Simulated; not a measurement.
Structures of equal composition on the (111)B surface of zinc-blende BN (N plane on top): 2x2 cell from a buckled start; relaxed from the ideal N-terminated 1x1. The slabs share one bottom face, and each structure is named by its start. These are constructed structures in small cells; real faces may alloy, dewet or reconstruct in larger ones, and not all known structures of the face are among them. Slabs of about 10 Å with all that they carry, Fermi-Dirac smearing of 0.025 eV. Bottom of the slabs: H caps on 3 of the 4 sites of a 2x2 cell. Both structures were run in 2x2 cells. Relaxed from the named starts with such symmetry as they have, on meshes of like density; energies extrapolated to zero smearing; no spin-orbit coupling, no U. Spin-polarised runs, if any, are marked in brackets, and their order is one that fits the cell; the others ran without spin. Where a second, spin-polarised start was run, the lower counts.

Host crystal: zinc-blende BN, with a band gap (PBE, scalar-relativistic without spin-orbit coupling).

Method: PBE (plane waves to 420 eV, PAW).

Problem. Rank these by energy per 1x1 cell (lowest first), as PBE gives it.

Solution. 2x2 cell from a buckled start (0.000 eV (3 B–N bonds broke) [spin, 3.0 μB a 2x2 cell], gap 0.31 eV on the mesh), relaxed from the ideal N-terminated 1x1 (0.026 eV [spin, 3.0 μB a 2x2 cell], no gap over 0.04 eV on the mesh)
